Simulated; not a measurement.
Starting structure for F on the 1x1 (0001) surface of hcp Co, ferromagnetic, one in a 2x2 cell, started at the site 'hollow Co-Co-Co'.

```
CELL_PARAMETERS angstrom
      4.98583     0.00000     0.00000
     -2.49292     4.31786     0.00000
      0.00000     0.00000    25.50000
ATOMIC_POSITIONS crystal
  Co 0.33333 0.16667 0.38286
  Co 0.33333 0.66667 0.38286
  Co 0.83333 0.16667 0.38286
  Co 0.83333 0.66667 0.38286
  Co 0.16667 0.33333 0.45946
  Co 0.16667 0.83333 0.45946
  Co 0.66667 0.33333 0.45946
  Co 0.66667 0.83333 0.45946
  Co 0.33333 0.16667 0.54054
  Co 0.33333 0.66667 0.54054
  Co 0.83333 0.16667 0.54054
  Co 0.83333 0.66667 0.54054
  Co 0.16667 0.33333 0.61714
  Co 0.16667 0.83333 0.61714
  Co 0.66667 0.33333 0.61714
  Co 0.66667 0.83333 0.61714
  F  0.00000 0.50000 0.66420
```

Calculation: PBE (plane waves to 420 eV, PAW).

Set-up: 17 atoms, 6.0 Å thick at the start under the adsorbate (thin: gaps and levels are the slab's own); mesh 7x7x1; 0.1 eV smearing; dipole correction on; 8 atoms held, the rest relaxed; symmetry of the start imposed; spin-polarised, no spin-orbit, no U, no dispersion correction. Held atoms (counted from 1): 1, 2, 3, 4, 5, 6, 7, 8.

Problem. Which atoms move most when this structure relaxes, how far, and what energy is gained?

Solution. the energy falls by 0.53 eV. At the end it is bonded to 3 Co. In PBE this state lies 0.08 eV over the lowest of the starts that converged ('hollow Co-Co-Co over Co at depth 2.0 Å'). Moves over a fifth of the largest (Å, atoms counted from 1):

```json
[
 {"atom": "F17", "Δx": "0.00", "Δy": "0.00", "Δz": "0.30"},
 {"atom": "Co16", "Δx": "0.00", "Δy": "0.00", "Δz": "-0.07"}
]
```

Path of the relaxation:

| step | E − E_final (eV) | largest force component (eV/Å) |
|---|---|---|
| 1 | 0.534 | 3.688 |
| 2 | 0.254 | 2.408 |
| 3 | 0.005 | 0.202 |
| 4 | 0.000 | 0.034 |
| 5 | 0.000 | 0.006 |
